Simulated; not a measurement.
**A computed series for BAs: response to strain**

Consider BAs in the zinc blende structure (space group F-43m, No. 216; a = 4.7322 Å).

Strains are applied to the cell and any free atomic positions relax.

The values are results of LDA, PAW, 420 eV (without spin-orbit coupling), not measurements.

Notes on the quantities. energy relative to the base: free energy F.

| change | width of the top valence band | energy relative to the base | electron mass | band gap |
|---|---|---|---|---|
| base | 5.37 eV | 0 meV/atom | 1.3 mₑ along k, 0.22 mₑ across (off the special points) | 1.11 eV |
| isotropic strain −2.50 % | [?] | [?] | 1.1 mₑ along k, 0.21 mₑ across (off the special points) | [?] |
| isotropic strain −2.00 % | 5.74 eV | +23 meV/atom | 0.96 mₑ along k, 0.21 mₑ across (off the special points) | 1.05 eV |
| isotropic strain −1.50 % | 5.64 eV | +13 meV/atom | 1.1 mₑ along k, 0.21 mₑ across (off the special points) | 1.07 eV |
| isotropic strain −0.50 % | 5.46 eV | +1.4 meV/atom | 1.3 mₑ along k, 0.21 mₑ across (off the special points) | 1.10 eV |
| isotropic strain +0.50 % | 5.28 eV | +1.4 meV/atom | 1.2 mₑ along k, 0.21 mₑ across (off the special points) | 1.12 eV |
| isotropic strain +1.00 % | 5.19 eV | +5.3 meV/atom | 1.1 mₑ along k, 0.22 mₑ across (off the special points) | 1.13 eV |
| isotropic strain +1.50 % | 5.10 eV | +12 meV/atom | 1.1 mₑ along k, 0.22 mₑ across (off the special points) | 1.15 eV |
| isotropic strain +2.50 % | 4.94 eV | +32 meV/atom | 1.1 mₑ along k, 0.22 mₑ across (off the special points) | 1.17 eV |
| isotropic strain +3.00 % | 4.86 eV | +45 meV/atom | 1.1 mₑ along k, 0.22 mₑ across (off the special points) | 1.18 eV |

Task: Complete the table.

Result: 
- isotropic strain −2.50 %, width of the top valence band: 5.84 eV
- isotropic strain −2.50 %, energy relative to the base: +37 meV/atom
- isotropic strain −2.50 %, band gap: 1.04 eV

Masses are band curvatures over ±0.01 Å⁻¹ around the edge. Along k means along the line from Γ to the band edge. The masses along k scatter between 0.96 and 1.3 mₑ with no steady trend; this is numerical scatter, not a response to strain. No phonon test of stability was made.
